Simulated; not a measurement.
# Input and output of a self-consistent single point for a (001) slab of InSe (cut from a parent of space group no. 194; 8 atoms in the cell) (unnamed code)

Level of theory: PBE (plane waves, PAW; the unnamed code).

This input was run:

Unnamed-code input:
```yaml
# InSe
crystal:
  lattice:
    - [4.06193900, 0.00000000, 0.00000000]
    - [-2.03096900, 3.51774200, 0.00000000]
    - [0.00000000, 0.00000000, 28.10639000]
  atoms:
    - { symbol: In, position: [0.33333300, 0.66666700, 0.39424500] }
    - { symbol: In, position: [0.66666700, 0.33333300, 0.60575500] }
    - { symbol: In, position: [0.66666700, 0.33333300, 0.70583900] }
    - { symbol: In, position: [0.33333300, 0.66666700, 0.29416100] }
    - { symbol: Se, position: [0.33333300, 0.66666700, 0.56064900] }
    - { symbol: Se, position: [0.66666700, 0.33333300, 0.43935100] }
    - { symbol: Se, position: [0.66666700, 0.33333300, 0.24905400] }
    - { symbol: Se, position: [0.33333300, 0.66666700, 0.75094600] }
basis:
  ecutwfc: 420.0 eV
kpoints:
  mp_grid: { grid: [6, 6, 1] }
hamiltonian:
  xc: pbe
  pseudopotentials: { kind: paw }
scf:
  occupations: { method: fermi_dirac, width: 0.01 eV }
output:
  forces: true
  eigenvalues: true
  stress: true
```

The program printed (abridged):

```
WARN the atoms were moved onto the symmetric positions of the space group found under crystal.symmetry.tolerance 1.0e-5 (fractional …
WARN dft: RAYON_NUM_THREADS=1 ignored (pool sized by the plan → 1); use --threads N
Pseudopotentials: kind: paw
Pseudopotential: In, paw, valence charge 13
Pseudopotential: Se, paw, valence charge 16
Crystal: 8 atoms, lattice volume = 401.608 Å³
Basis set: ecut = 420 eV, 7845 PW (Γ), exchange–correlation on 60×60×384 points (8 copies of the dense FFT grid, shifted against one another)
Bands: 70, of which v1, the nominal top of the filled ones, is band 58 counted from 1 (57 counted from 0)
Symmetry: 12 space group operations
Space group: P-3m1 (ITA 164), of the structure as read, at distance tolerance 7.4e-5 Å
k-points: 7 of 36
Initial density: superposition of atomic densities (neutral atoms: chi_scale 0, normalization atom), corrected by the library's trained network
Initial wavefunctions: pseudopotential atomic-orbital guess
Eigensolver: davidson
Functional: x = pbe(κ = 0.804, μ = 0.2195149727645171), c = pbe(β = 0.06672455060314922)
SCF iter   1: F=—  HF=-44271.867867 eV  |F-HF|=—  |Δ(HF+E_count)|=         —  Δρ=1.55e-3  dr2=5.10e-2  ethr=1.77e-3  ⟨swp⟩=7.7  Hψ=2126  notcnv=0
all-band conjugate gradients solve this SCF's bands
preconditioner: auto → Resta (q_TF=auto, 2.218 Å⁻¹)
SCF iter   2: F=—  HF=-44271.868225 eV  |F-HF|=—  |Δ(HF+E_count)|=   3.58e-4  Δρ=1.15e-3  dr2=6.25e-2  ethr=4.40e-5  ⟨swp⟩=2.7  Hψ=691  notcnv=0  defer=54
SCF iter   3: F=—  HF=-44271.862395 eV  |F-HF|=—  |Δ(HF+E_count)|=   5.83e-3  Δρ=4.26e-4  dr2=3.00e-3  ethr=4.40e-5  ⟨swp⟩=2.0  Hψ=522  notcnv=0  defer=54
SCF iter   4: F=—  HF=-44271.862400 eV  |F-HF|=—  |Δ(HF+E_count)|=   5.51e-6  Δρ=2.07e-4  dr2=2.58e-4  ethr=2.59e-6  ⟨swp⟩=2.0  Hψ=534  notcnv=0  defer=54
SCF iter   5: F=—  HF=-44271.862505 eV  |F-HF|=—  |Δ(HF+E_count)|=   1.05e-4  Δρ=5.97e-5  dr2=1.51e-5  ethr=2.22e-7  ⟨swp⟩=2.0  Hψ=601  notcnv=0  defer=54
SCF iter   6: F=—  HF=-44271.862649 eV  |F-HF|=—  |Δ(HF+E_count)|=   1.44e-4  Δρ=1.58e-5  dr2=1.32e-6  ethr=1.30e-8  ⟨swp⟩=2.0  Hψ=748  notcnv=0  defer=54
SCF iter   7: F=—  HF=-44271.862650 eV  |F-HF|=—  |Δ(HF+E_count)|=   1.08e-6  Δρ=4.75e-6  dr2=1.11e-7  ethr=1.14e-9  ⟨swp⟩=2.0  Hψ=841  notcnv=0  defer=54
SCF iter   8: F=-44271.862650 eV  HF=-44271.862650 eV  |F-HF|=9.09e-10  |Δ(HF+E_count)|=   2.04e-7  Δρ=1.20e-6  dr2=7.99e-9  ethr=8.62e-11  ⟨swp⟩=12.6  Hψ=2141  notcnv=0
SCF 1 converged in 8 iterations: F = -44271.862650 eV  dr2 = 7.99e-9
SCF converged after 8 iterations
Free energy (F): -44271.862650 eV
Harris-Foulkes:  -44271.862650 eV  (|F-HF|=9.09e-10)
Internal energy: -44271.862650 eV  (E = F + TS)
E sigma→0 (E₀):  -44271.862650 eV
Fermi energy:    2.109221 eV
--- Per-component energies (eV) ---
  E_band       = -2424.759939
  E_kinetic    = 1443.010903
  E_local      = -78334.439957  (includes V_loc(G=0)·N_el)
  E_nonlocal   = -914.105143
  E_hartree    = 38253.375138
  E_xc         = -1276.155937
  E_vxc        = -787.195541  (∫ρ·V_xc dr)
  E_paw        = -24265.598501  (= ΣΔE_a)
  E_vpaw       = -338.769168  (= ΣTr[D̂ρ^β])
  E_aug_tail   = -0.002312  (compensation charges beyond the density's cutoff)
  E_ewald      = 20822.053159
  E_smearing   = -0.000000  (= −TS)
  E_closure    = -0.000000  (closes the sum)
  Σ components = -44271.862650   (vs F -44271.862650, Δ=0.00e0)
--- Forces (eV/Å), atoms counted from 1 ---
  atom   1  In     0.00000000    -0.00000000    -0.07106295
  atom   2  In    -0.00000000     0.00000000     0.07106295
  atom   3  In    -0.00000000     0.00000000    -0.06075871
  atom   4  In     0.00000000    -0.00000000     0.06075871
  atom   5  Se     0.00000000    -0.00000000    -0.08707505
  atom   6  Se    -0.00000000     0.00000000     0.08707505
  atom   7  Se    -0.00000000     0.00000000    -0.11947306
  atom   8  Se     0.00000000    -0.00000000     0.11947306
  max |Σ_I F_I| component: 8.10e-18 eV/Å
--- Stress (GPa, compression-positive) ---
        0.531965       0.000000      -0.000000
        0.000000       0.531965       0.000000
        0.000000       0.000000       0.441851
  P = ⅓ Tr σ = 0.5019 GPa (5.019 kbar)
  The stress holds the Pulay correction. Without it, at fixed plane waves, as pw.x and ABINIT print it: P = 0.4848 GPa
--- Band table (eV; the first three rows and the last of 7) ---
  k-point 0: bands = ["-45.3640", "-45.3640", "-45.3640", "-45.3640", "-45.3478", "-45.3478", "-45.3478", "-45.3478", "-45.3325", "-45.3325", "-45.3324", "-45.3324", "-45.3210", "-45.3210", "-45.3137", "-45.3137", "-45.3137", "-45.3137", "-45.3012", [...]
  k-point 1: bands = ["-45.3640", "-45.3640", "-45.3639", "-45.3639", "-45.3478", "-45.3478", "-45.3478", "-45.3478", "-45.3325", "-45.3325", "-45.3324", "-45.3324", "-45.3210", "-45.3209", "-45.3137", "-45.3137", "-45.3137", "-45.3137", "-45.3012", [...]
  k-point 2: bands = ["-45.3639", "-45.3639", "-45.3638", "-45.3638", "-45.3478", "-45.3478", "-45.3477", "-45.3477", "-45.3325", "-45.3325", "-45.3325", "-45.3324", "-45.3209", "-45.3209", "-45.3137", "-45.3137", "-45.3137", "-45.3137", "-45.3011", [...]
  k-point 6: bands = ["-45.3638", "-45.3638", "-45.3638", "-45.3638", "-45.3477", "-45.3477", "-45.3477", "-45.3477", "-45.3325", "-45.3325", "-45.3325", "-45.3324", "-45.3208", "-45.3208", "-45.3137", "-45.3137", "-45.3137", "-45.3137", "-45.3011", [...]
```

The run converged in 8 iterations.

The starting cell comes from a database of computed structures (which also holds hypothetical and non-ambient phases and stackings), without a prior relaxation at this level. The slab is cut from that crystal, and its faces are unrelaxed. Its lattice was rescaled by up to half a per cent. Spin polarisation is off, though cut faces can carry moments; a gap of a slab can lie between surface states.
